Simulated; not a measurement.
A relaxation of cell and atoms of InAgSe2 (I-42d, 8 atoms in the cell) with the program.

Method: PBE (plane waves, PAW).

```xyz
8
Lattice="-3.0218 3.0218 5.8732 3.0218 -3.0218 5.8732 3.0218 3.0218 -5.8732" Properties=species:S:1:pos:R:3 pbc="T T T"
In     3.0218     0.0000     2.9366
In     0.0000     0.0000     5.8732
Ag     0.0000     0.0000     0.0000
Ag     0.0000     3.0218     2.9366
Se     1.5109     1.4738     4.4049
Se     4.4956     1.5109     1.4683
Se     1.5109     1.5481    -1.4683
Se    -1.4738     1.5109     7.3415
```

Reference input (self-consistent single point, DFT, PBE, plane waves, default PAW files): basis.ecutwfc = 420 eV; kpoints.mp_grid.grid = 4 4 4; hamiltonian.xc = pbe; hamiltonian.pseudopotentials = {kind: paw} (the program's default PAW files); scf.occupations.method = cold; scf.occupations.width = 0.05 eV. This run's input differs from it in these lines:

Input:
```diff
@@ -15,3 +15,3 @@
 basis:
-  ecutwfc: 420.0
+  ecutwfc: 590.0
 kpoints:
@@ -23,2 +23,4 @@
   occupations: { method: cold, width: 0.05 }
+relax:
+  cell: {}
 output:
```

Output (repeated stretches shortened):

```
   [... SCF lines of the steps left out ...]
relax step   1: F+E_penalty+E_count = -48256.28272980 eV  Δ(F+E_penalty+E_count) = +0.000e0 eV  max|allowed force component| = 2.855e-1 eV/Å  Δτ_max = 0.0000 Å  P = +4.373 GPa  Ω = 214.524 Å³  (6 SCF iters, dr2 threshold 1.00e-7 eV, accepted)
relax step   2: F+E_penalty+E_count = -48256.48260694 eV  Δ(F+E_penalty+E_count) = -1.999e-1 eV  max|allowed force component| = 1.757e-1 eV/Å  Δτ_max = 0.0356 Å  P = -1.068 GPa  Ω = 236.804 Å³  energy of the carried Pulay correction = -4.160e-4 eV  [...]
   [... lines left out ...]
relax step   4: F+E_penalty+E_count = -48256.50750140 eV  Δ(F+E_penalty+E_count) = -7.789e-5 eV  max|allowed force component| = 6.549e-3 eV/Å  Δτ_max = 0.0017 Å  P = -0.012 GPa  Ω = 231.620 Å³  energy of the carried Pulay correction = -3.229e-4 eV  [...]
relax step   5: F+E_penalty+E_count = -48256.50779514 eV  Δ(F+E_penalty+E_count) = -2.937e-4 eV  max|allowed force component| = 6.541e-3 eV/Å  Δτ_max = 0.0000 Å  P = -0.012 GPa  Ω = 231.620 Å³  stress off target by 1.65e-2 GPa  SCF on the basis [...]
basis re-selected at this cell: Δ(F+E_penalty+E_count) = -2.937e-4 eV, ΔP = -0.001 GPa vs the last step
the relaxation is at rest under the 8 symmetry operations that the run kept from its start: a minimum is not shown …
Stability not checked (fill_not_monotonic)
Free energy (F): -48256.507795 eV
Internal energy: -48256.509314 eV  (E = F + TS)
   [... lines left out ...]
Fermi energy:    6.891290 eV
  cell:  # Å, volume = 231.6203 Å³
   [... lines left out ...]
    - { symbol: Ag, position: [0.7500000000000002, 0.25, 0.5000000000000001] }
    - { symbol: Se, position: [0.6213810088892207, 0.625, 0.49638100888922054] }
    - { symbol: Se, position: [0.375, 0.8713810088892204, 0.9963810088892204] }
    - { symbol: Se, position: [0.12861899111077946, 0.125, 0.5036189911107795] }
    - { symbol: Se, position: [0.8750000000000001, 0.37861899111077957, 0.0036189911107794293] }
```

The run converged. 

Summary of the result:
```
Quantity                                                                                                               Value
-----------------------------------------------  ---------------------------------------------------------------------------
Free energy E − TS (on the zero of these files)                                                               -48256.5078 eV
Pressure                                                                                                           -0.01 GPa
Largest force (vector length)                                                                                     0.007 eV/Å
Final cell                                       a = 7.457 Å, b = 7.457 Å, c = 7.457 Å, α = 130.91°, β = 130.91°, γ = 71.95°
Final volume per atom                                                                                               28.95 Å³
Relaxation steps                                                                                                           5
```

The starting cell comes from a database of computed structures (which also holds hypothetical and non-ambient phases and stackings), without a prior relaxation at this level. Its lattice was rescaled by a random factor within 2.5 % of one. The relaxation keeps the symmetry of its start, so its end need not be a minimum. The program's pressure includes its estimate of the finite-basis (Pulay) stress. A gap is left out here, as mesh or smearing make it unsure.

Cost on one core of a shared machine: roughly 4 min.
